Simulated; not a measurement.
**What uniaxial strain ε_xx = −3.52 % does to BAs**

The reference is BAs in the zinc blende structure (space group F-43m, No. 216; a = 4.768 Å). Axes: x, y, z lie along the cube axes.

Perturbation: the cell is compressed by 3.52 % along x with no lateral relaxation, atoms relaxed at fixed cell.

The values are results of an electronic-structure code, PBEsol, PAW, cutoff 420 eV, scalar-relativistic without spin-orbit coupling, not measurements. k-mesh 12×12×12 (Γ-centred); smearing 0.05 eV (Fermi–Dirac).

```tsv
quantity	base	changed	shift
volume per atom	13.55 Å³	13.07 Å³	-0.48 Å³
shortest interatomic distance	3.901 bohr	3.856 bohr	-0.045 bohr
energy relative to the base (free energy F)	0 meV/atom	+15 meV/atom	+15 meV/atom
pressure (mean of the normal stresses, compression positive)	0.00 GPa	5.39 GPa	+5.39 GPa
band gap	1.08 eV	0.50 eV	-0.58 eV
gap character	–	indirect, Γ → Γ–M (78 % along)	–
electron mass	1.1 mₑ along k, 0.21 mₑ across (off the special points)	1.1 mₑ along k, 0.21 mₑ across (off the special points)	–
hole mass	–	0.25 mₑ along x, 0.20 mₑ across (at Γ)	–
valence-band top at Γ (three highest levels, from the VBM)	0.00, 0.00, 0.00 eV	0.00, -0.34, -0.34 eV	–
stress (xx, yy, zz, yz, xz, xy; compression positive)	–	(10.17, 3.00, 3.00, 0.00, 0.00, 0.00) GPa	–
```

Final structure:

```xyz
2
Lattice="0.0000 2.3839 2.3839 2.3000 0.0000 2.3839 2.3000 2.3839 0.0000" Properties=species:S:1:pos:R:3 pbc="T T T"
As     3.4500     3.5759     3.5759
B      0.0000     0.0000     0.0000
```

Masses are band curvatures over ±0.01 Å⁻¹ around the edge. Along k means along the line from Γ to the band edge. No phonon test of stability was made. k-point labels follow each cell's own Brillouin zone.
